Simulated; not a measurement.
Input:

End structure of a constructed model of the (111) surface of fcc Cu, a layer of Sn in place of the second plane (bottom of the slab: a bare face, its two planes held):

```yaml
crystal:
  lattice:
    - [2.56680, 0.00000, 0.00000]
    - [-1.28340, 2.22291, 0.00000]
    - [0.00000, 0.00000, 27.00000]
  atoms:
    - { symbol: Cu, position: [0.33333, 0.66667, 0.30439] }
    - { symbol: Cu, position: [0.66667, 0.33333, 0.38201] }
    - { symbol: Cu, position: [0.00000, 0.00000, 0.45912] }
    - { symbol: Cu, position: [0.33333, 0.66667, 0.53674] }
    - { symbol: Sn, position: [0.66667, 0.33333, 0.63271] }
    - { symbol: Cu, position: [0.00000, 0.00000, 0.73097] }
```

Set-up: 6 atoms, 10.6 Å thick at the start with caps and adatoms (thin: gaps and levels are the slab's own); mesh 17x17x1; 0.1 eV smearing; dipole correction on; 2 atoms held, the rest relaxed; symmetry of the start imposed; no spin, no spin-orbit, no U. In PBE it is, or lies within 0.01 eV a 1x1 cell of, the lowest of the 2 structures of its composition computed so far; larger cells were not tried.

Q: Give the work function of the top face at the level PBE.

A: 4.76 eV
